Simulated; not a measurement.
## V₂GeC (P6₃/mmc, No. 194, 8 atoms in the cell; start mp-9957)

Level of theory: PBEsol (PAW).

Settings: plane-wave cutoff 520 eV, 24×24×6 k mesh (along the axes of the cell as run), Fermi–Dirac smearing 0.05 eV, no spin polarisation, scalar-relativistic PAW data made under PBE.

Cell (relaxed at this level):

V$_{2}$CGe is taken in the hexagonal space group P6₃/mmc (No. 194), Pearson symbol hP8. Lattice parameters: a = 2.9687 Å, b = 2.9687 Å, c = 12.0887 Å, α = 90.00°, β = 90.00°, γ = 120.00°. V on 4f sees 3 C at 2.018 Å and 3 Ge at 2.601 Å and 3 V at 2.734 Å and 6 V at 2.969 Å. Ge on 2d sees 6 V at 2.601 Å. C on 2a is coordinated by 6 V at 2.018 Å (octahedral). (Neighbours: up to the widest gap in distance over summed covalent radii, below 1.35, at either atom; cation-cation and far metal-metal contacts left out.)

- bulk modulus B0 = 199 GPa

Note: the run has no spin polarisation, so it can have missed a magnetic state; the bulk modulus is −V dP/dV from two relaxed cells at ±2 % in volume; the relaxation could not lower the start's symmetry, so the cell can be a saddle point above a distorted one.

Computed values are for the static lattice.

Cost on a shared machine: around 11 core-minutes (rough).

A start named mp-… is a Materials Project structure, which need not be a measured phase.
